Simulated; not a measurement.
KNbO3 (Pm-3m) under hydrostatic pressure: band gap by PBEsol with spin-orbit coupling, rigid bands (plane waves, PAW). The unloaded cell, whose axes the loads refer to:

```
KNbO3
1.0
    3.98649     0.00000     0.00000
    0.00000     3.98649     0.00000
    0.00000     0.00000     3.98649
K Nb O
1 1 3
Cartesian
  0.00000   0.00000   0.00000
  1.99324   1.99324   1.99324
  0.00000   1.99324   1.99324
  1.99324   0.00000   1.99324
  1.99324   1.99324   0.00000
```

| hydrostatic pressure (GPa) | volume per atom (Å³) | band gap (eV) |
|---|---|---|
| -2 | 12.81 | 1.47 |
| 0 | 12.67 | ? |
| 2 | 12.54 | 1.51 |
| 5 | 12.36 | 1.53 |
| 10 | 12.09 | 1.58 |

Fit a straight line to band gap against the load over the rows given, and predict the row at 0 GPa.

The means are x̄ = 3.750 GPa and ȳ = 1.5225; Σ(x − x̄)(y − ȳ) = 0.6925 and Σ(x − x̄)² = 76.75, so the slope is 9.02 meV per GPa, and the rows given lie within 3.8 meV of the line. At 0 GPa the line gives 1.49 eV; the calculation gives 1.49 eV, 0.090 % from it.

With all rows, what volume deformation potential dE_g/d ln V follows?

A line through E_g against ln V has the slope -1.9 eV, so the gap opens under compression.

 Stresses and pressures are the targets of the relaxation. Gaps are resolved to about 0.01 eV. The structure type is held at every load. Geometry: cell and atoms relaxed with PBEsol.

KNbO3 under load (space group Pm-3m): a high-temperature phase held by its symmetry.
